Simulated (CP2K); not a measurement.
# A short convergence ladder for Ca₂Si (Fm-3m, 3 atoms in the cell)

```
Ca2Si
1.0
    5.04494     0.00000     0.00000
    2.52247     4.36904     0.00000
    2.52247     1.45635     4.11917
Ca Si
2 1
Direct
  0.75000   0.75000   0.75000
  0.25000   0.25000   0.25000
  0.00000   0.00000   0.00000
```

Base method: LDA (Pade form), GPW, DZVP-MOLOPT-SR-GTH basis, GTH-PADE potentials (GTH_POTENTIALS) (CP2K).

Base settings: CUTOFF = 500 Ry; REL_CUTOFF = 40 Ry; SMEAR/METHOD = FERMI_DIRAC; ELECTRONIC_TEMPERATURE = 580.23 K; KPOINTS/SCHEME = MONKHORST-PACK 3 3 3; XC_FUNCTIONAL = PADE; Ca/BASIS_SET = DZVP-MOLOPT-SR-GTH-q10; Ca/POTENTIAL = GTH-PADE-q10; Si/BASIS_SET = DZVP-MOLOPT-SR-GTH-q4; Si/POTENTIAL = GTH-PADE-q4.

Core times come from one kind of shared machine, to one figure; runs under 30 s give none.

**The size of the supercell around a displaced atom**

On Ca2Si (Fm-3m, 6 atoms in the cell), and larger cells.

In this ladder: GAMMA_CENTERED = T.

Steps: 2 x 1 x 1, 2 x 2 x 1 and 2 x 2 x 2 supercells, each with one Ca atom moved by 0.02 angstrom along a cube axis of the crystal (the direction a + b - c of the 3-atom cell). The k-meshes are 2 x 3 x 3, 2 x 2 x 3 and 2 x 2 x 2. Halving 3 was rounded up to 2, so the sampling gets somewhat denser along the ladder, and the changes mix the effects of size and mesh.

Only quantities that move along the ladder and can be compared are tabulated.

| atoms | largest change of a force by the displacement (eV/Å) | core time / last (rough) |
|---|---|---|
| 6 | 0.0715 | 0.3 |
| 12 | 0.0772 | 0.5 |
| 24 | 0.0736 | 1 |

Smallest size that holds the largest change of a force by the displacement within 0.002 eV/Å: not settled: the last two steps still differ by 0.0036 eV/Å, over half the tolerance, so the ladder does not show it.

On the base run: the starting cell comes from a database of computed structures (which also holds hypothetical and non-ambient phases and stackings), without a prior relaxation at this level. Its lattice was rescaled by up to half a per cent. Values carry the incompleteness of an atom-centred basis.

Geometry of the run shown, against that cell: 2 x 2 x 2 supercell, one Ca atom moved by 0.02 angstrom along a cube axis.

Left out of this page: 1 run of the series stopped by limits of time or memory.
